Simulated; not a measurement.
Consider InP in the zinc blende structure (space group F-43m, No. 216; a = 5.960 Å).

The other end (x = 1) is AlP in the zinc blende structure (space group F-43m, No. 216): 20.89 Å³/atom, gap 1.63 eV.

Calculations: PBE (PAW, no spin-orbit coupling).

Al replaces a fraction x of In; each row is one arrangement (x, atoms in the cell, starting space group or random), fully relaxed.

One change was made to it. Results:

```tsv
quantity	base	after
band gap	0.44 eV	1.41 eV
mean first-shell distances	–	In–P 2.540 Å (end compound 2.581 Å), Al–P 2.426 Å (end compound 2.385 Å)
valence-band top at Γ (three highest levels, from the VBM)	0.00, 0.00, 0.00 eV	0.00, 0.00, -0.29 eV
mixing energy	–	+30 meV/atom
```

Problem. Which of these changes matches the shifts?
A) x(Al) = 0.5, 8 atoms, I-42d
B) x(Al) = 0.25, 8 atoms, Cm
C) x(Al) = 0.5, 4 atoms, R3m
D) x(Al) = 0.75, 8 atoms, P-4m2

Solution. C, x(Al) = 0.5, 4 atoms, R3m. For comparison, the band gap in the other runs: x(Al) = 0.25, 8 atoms, Cm gives 0.95 eV; x(Al) = 0.75, 8 atoms, P-4m2 gives 1.61 eV; x(Al) = 0.5, 8 atoms, I-42d gives 1.67 eV.

Each cell is one ordered arrangement of few atoms, which overstates ordering effects compared with a random alloy. No phonon test of stability was made.
